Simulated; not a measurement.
Start of a relaxation of (CaSe)9/(PbS)5 rock salt (001) superlattice on CaSe:

```
CELL_PARAMETERS angstrom
      4.21250     0.00000     0.00000
      0.00000     4.21250     0.00000
      0.00000     0.00000    41.87048
ATOMIC_POSITIONS crystal
  Ca 0.00000 0.00000 0.00000
  Se 0.50000 0.50000 0.00000
  Ca 0.50000 0.50000 0.07114
  Se 0.00000 0.00000 0.07114
  Ca 0.00000 0.00000 0.14228
  Se 0.50000 0.50000 0.14228
  Ca 0.50000 0.50000 0.21342
  Se 0.00000 0.00000 0.21342
  Ca 0.00000 0.00000 0.28455
  Se 0.50000 0.50000 0.28455
  Ca 0.50000 0.50000 0.35569
  Se 0.00000 0.00000 0.35569
  Ca 0.00000 0.00000 0.42683
  Se 0.50000 0.50000 0.42683
  Ca 0.50000 0.50000 0.49797
  Se 0.00000 0.00000 0.49797
  Ca 0.00000 0.00000 0.56911
  Se 0.50000 0.50000 0.56911
  Pb 0.50000 0.50000 0.64065
  S  0.00000 0.00000 0.64065
  Pb 0.00000 0.00000 0.71260
  S  0.50000 0.50000 0.71260
  Pb 0.50000 0.50000 0.78455
  S  0.00000 0.00000 0.78455
  Pb 0.00000 0.00000 0.85651
  S  0.50000 0.50000 0.85651
  Pb 0.50000 0.50000 0.92846
  S  0.00000 0.00000 0.92846
```

Computed with PBE (plane waves to 420 eV, PAW). No spin–orbit coupling. Its k-point mesh 7×7×1, Fermi–Dirac width 0.01 eV.

Held fixed: cell quantities a, b, angles; free forces relaxed under 0.02 eV/Å.

Problem. What does it relax into, and how much energy is released?

Solution. The energy falls by 0.063 eV, and the end has space group P4/mmm, which the start had and the run cannot lower.

```
CELL_PARAMETERS angstrom
      4.21250     0.00000     0.00000
      0.00000     4.21250     0.00000
      0.00000     0.00000    41.91009
ATOMIC_POSITIONS crystal
  Ca 0.00000 0.00000 0.99894
  Se 0.50000 0.50000 0.00066
  Ca 0.50000 0.50000 0.07167
  Se 0.00000 0.00000 0.07104
  Ca 0.00000 0.00000 0.14228
  Se 0.50000 0.50000 0.14249
  Ca 0.50000 0.50000 0.21351
  Se 0.00000 0.00000 0.21345
  Ca 0.00000 0.00000 0.28455
  Se 0.50000 0.50000 0.28455
  Ca 0.50000 0.50000 0.35560
  Se 0.00000 0.00000 0.35566
  Ca 0.00000 0.00000 0.42683
  Se 0.50000 0.50000 0.42662
  Ca 0.50000 0.50000 0.49744
  Se 0.00000 0.00000 0.49807
  Ca 0.00000 0.00000 0.57017
  Se 0.50000 0.50000 0.56845
  Pb 0.50000 0.50000 0.64104
  S  0.00000 0.00000 0.63881
  Pb 0.00000 0.00000 0.71272
  S  0.50000 0.50000 0.71319
  Pb 0.50000 0.50000 0.78455
  S  0.00000 0.00000 0.78455
  Pb 0.00000 0.00000 0.85639
  S  0.50000 0.50000 0.85592
  Pb 0.50000 0.50000 0.92807
  S  0.00000 0.00000 0.93030
```
